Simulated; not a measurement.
The parent structure is Cs2AgBiBr6 (space group Fm-3m, No. 225).

```yaml
crystal:
  lattice:
    - [0.00000, 5.59369, 5.59369]
    - [5.59369, 0.00000, 5.59369]
    - [5.59369, 5.59369, 0.00000]
  atoms:
    - { symbol: Bi, position: [0.00000, 0.00000, 0.00000] }
    - { symbol: Ag, position: [0.50000, 0.50000, 0.50000] }
    - { symbol: Cs, position: [0.25000, 0.25000, 0.25000] }
    - { symbol: Cs, position: [0.75000, 0.75000, 0.75000] }
    - { symbol: Br, position: [0.25391, 0.74609, 0.25391] }
    - { symbol: Br, position: [0.25391, 0.74609, 0.74609] }
    - { symbol: Br, position: [0.74609, 0.25391, 0.74609] }
    - { symbol: Br, position: [0.74609, 0.25391, 0.25391] }
    - { symbol: Br, position: [0.25391, 0.25391, 0.74609] }
    - { symbol: Br, position: [0.74609, 0.74609, 0.25391] }
```

Cartesian axes are those of the cell as printed.

Level of theory: DFT with PBEsol, PAW potentials and a 420 eV plane-wave cutoff, no spin-orbit coupling.

Now apply this change: every lattice vector is shortened by 2.25 %; the atoms relax in the strained cell.

Q: Predict the stress tensor and what it implies for the stiffness.

A: Stress of the strained cell less that of the base (GPa, compression positive):
```
   2.20    0.00    0.00
   0.00    2.20    0.00
   0.00    0.00    2.20
```

Then B = −ΔP/(ΔV/V₀) with ΔV/V₀ = -0.0660 gives secant stiffness values (nonlinear terms included at this strain): B ≈ 33 GPa.

As a check, the harmonic strain energy −½ V₀ Δσ:ε is 16 meV/atom; the computed energy rise is 15 meV/atom.

No phonon test of stability was made.
